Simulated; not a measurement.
Base system: FeS2 (space group Pnnm, No. 58; a = 4.3675 Å, b = 5.3331 Å, c = 3.3444 Å; non-magnetic).

Structures relaxed with PBEsol (PAW, no spin-orbit coupling).

Base:

Simulated powder pattern, Cu Kα1, λ = 1.54056 Å (kinematic, ideal powder, no thermal factors, no anomalous dispersion; the 10 strongest lines at most, above 2 %, up to 2θ = 90°):

| 2θ (°) | I/Imax (%) | hkl |
|---|---|---|
| 26.35 | 71 | (110) |
| 33.58 | 30 | (020) |
| 33.73 | 100 | (101) |
| 37.82 | 49 | (111) |
| 39.56 | 42 | (120) |
| 48.33 | 40 | (121) |
| 52.89 | 83 | (211) |
| 54.86 | 29 | (002) |
| 55.79 | 18 | (130) |
| 58.77 | 34 | (031) |

The change: full substitution Fe → Hg; the structure is relaxed again.

Problem. Where do the lines fall after the change?

Solution. 
Simulated powder pattern, Cu Kα1, λ = 1.54056 Å (kinematic, ideal powder, no thermal factors, no anomalous dispersion; the 10 strongest lines at most, above 2 %, up to 2θ = 90°):

```csv
2θ (°),I/Imax (%),hkl
22.09,97,(110)
25.97,45,(011)
26.79,56,(020)
28.44,100,(101)
39.47,71,(121)
44.54,57,(211)
44.60,23,(130)
45.05,19,(220)
46.81,21,(031)
50.95,23,(112)
```

The indices refer to each structure's own conventional cell; one index is shown for lines that coincide.

Whether these cells are dynamically stable was not tested. As relaxed here, HgS2 is a hypothetical phase, not in the database extracts checked. Starting moments died away, wholly or in part, for the base; another magnetic solution may exist. All final runs are without spin polarisation.
